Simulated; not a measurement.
Band offsets of MgSe less BeTe at a (001) junction, both in the zinc blende type (MgSe held in this type, which need not be the stable form) on the lattice of BeTe, plain interfaces, from a 6/6 superlattice relaxed at PBE. Its two interfaces are unlike, one with Mg–Te bonds and the other with Be–Se bonds, so the offsets belong to the pair and not to either one alone. Every level ran on that geometry; hybrids on coarser meshes.

Values marked by level come from PBE (plane waves to 420 eV, PAW); r2SCAN (plane waves to 500 eV, PAW); HSE06 (plane waves to 420 eV, PAW). Geometries and values that name no level are of the first. No spin–orbit coupling; with elements this heavy it can move edges by tenths of an eV. Its k-point mesh 6×6×1, Fermi–Dirac width 0.01 eV. HSE06 ran on meshes of its own (5×5×4, 5×5×3, 4×4×1); its edges and gaps are taken over the mesh and over extra points off it, mostly where PBE has its edges.

| level | valence offset (eV) | conduction offset (eV) | alignment |
|---|---|---|---|
| PBE | -1.34 | – | – |
| r2SCAN | -1.49 | -0.69 | type II |
| HSE06 | ___ | ___ | – |

Complete the blanks.


- HSE06, valence offset (eV): -1.57
- HSE06, conduction offset (eV): -0.80

Against the last row, PBE's valence offset differs by +0.23 eV (PBE less that row).
